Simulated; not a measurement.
System: Cu vacancy in ZnCu (Pm-3m) (neutral cell). The step: one Cu atom jumps into the vacancy from a nearby Cu site; the atom moves 3.11 Å along (0.00, 0.00, -1.05) of the unit cell; the moving atom starts with neighbours Cu at 2.82, 2 Cu at 2.92, 2 Cu at 2.94; 4 Zn at 2.55, 4 Zn at 2.57 Å and ends with Cu at 2.83, Cu at 2.91, 2 Cu at 2.93, Cu at 2.94; 4 Zn at 2.55, 4 Zn at 2.57 Å. DFT values are from the program (plane-wave PAW, 420 eV unless said) in a cell of 54 host sites, spin-restricted, static, with no finite-size correction. Forms of the defect that were not tried may lie lower. For the PBE band: the saddle point's order was not checked, and it lies on a symmetry element of the cell, where a band can be held.

| Level | Forward barrier (eV) | Cost of the band or of the saddle's single point |
|---|---|---|
| CHGNet universal potential (has no charge state), its own band | 0.31 | - |
| PBE, a 2×2×2 k-point mesh shifted by half a step, band relaxed | 1.14 | roughly 100 core-minutes |
| PBE, a 3×3×3 k-point mesh shifted by half a step, same geometries | 1.07 | around 15 core-minutes (rough) |
| r2SCAN at 500 eV, a 2×2×2 k-point mesh shifted by half a step, same geometries | … | about 15 core-minutes (a rough figure) |

Problem. Complete the blanks.

Solution. 
- r2SCAN at 500 eV, a 2×2×2 k-point mesh shifted by half a step, same geometries, Forward barrier (eV): 1.23

The program is a code for electronic structure.
